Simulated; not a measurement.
A slab of composition Si4I (10 atoms a cell, 15.2 Å from the lowest to the highest atom), built from the crystal Si of space group 227, at the in-plane lattice given

All values below come from HSE06, at the PBE geometry (plane waves to 420 eV, PAW).

Model: 10-atom slab, 6x6x1 mesh, Fermi-Dirac 0.025 eV, dipole correction, single point; on the structure that PBE left; no spin, no spin-orbit, no U.

End structure:

```xyz
10
Lattice="3.8396 0.0000 0.0000 1.9198 3.3252 0.0000 0.0000 0.0000 32.5000" Properties=species:S:1:pos:R:3 pbc="T T T"
Si     1.9198     1.1084    10.4264
Si     3.8396     2.2168    11.2051
Si     3.8396     2.2168    13.5721
Si     0.0000     0.0000    14.3719
Si     0.0000     0.0000    16.7369
Si     1.9198     1.1084    17.5367
Si     1.9198     1.1084    19.9037
Si     3.8396     2.2168    20.6824
I      1.9198     1.1084     7.9645
I      3.8396     2.2168    23.1443
```

```
Quantity                                                                         Value
-----------------------------------------------  -------------------------------------
gap of the slab on its k-mesh                                                  1.02 eV
highest filled level below the top vacuum level                                4.95 eV
cost                                             about 8 core-minutes (a rough figure)
```
